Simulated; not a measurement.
An input (Kohn–Sham DFT with the PBE functional, run with PAW and 420 eV plane waves, no spin-orbit coupling):

Input:
```yaml
crystal:
  lattice:
    - [0, 3.2546874405, 3.2709608777]
    - [3.2546874405, 0, 3.2709608777]
    - [3.2546874405, 3.2546874405, 0]
  atoms:
    - { symbol: Mg, position: [0, 0, 0] }
    - { symbol: Te, position: [0.25, 0.25, 0.25] }
basis: { ecutwfc: 420, ecutrho_ratio: 4, xc_grid: 2, fft_grid_basis: typed }
kpoints: { mp_grid: { grid: [9, 9, 9] } }
hamiltonian:
  xc: pbe
  dispersion: none
  pseudopotentials: { kind: paw }
scf: { occupations: { method: fermi_dirac, width: 0.05 }, convergence: { dr2_threshold: 0.0000000002 } }
relax: { f_tol: 0.005, max_steps: 50 }
output: { forces: true, stress: true }
checkpoint: { write: state.ck, write_every: 1000 }
```

### Question
Which symmetry and how many k-points will the program report, and about how many plane waves at Γ?

### Answer
Space group I-4m2 (ITA 119) with 8 operations, k-points 75 of 729, and 1363 plane waves at Γ.

The cells carry an imposed strain or load. Whether these cells are dynamically stable was not tested. The cell was made from MgTe in the zinc blende structure (space group F-43m, No. 216) by this change: uniaxial strain ε_zz = +0.50 %.
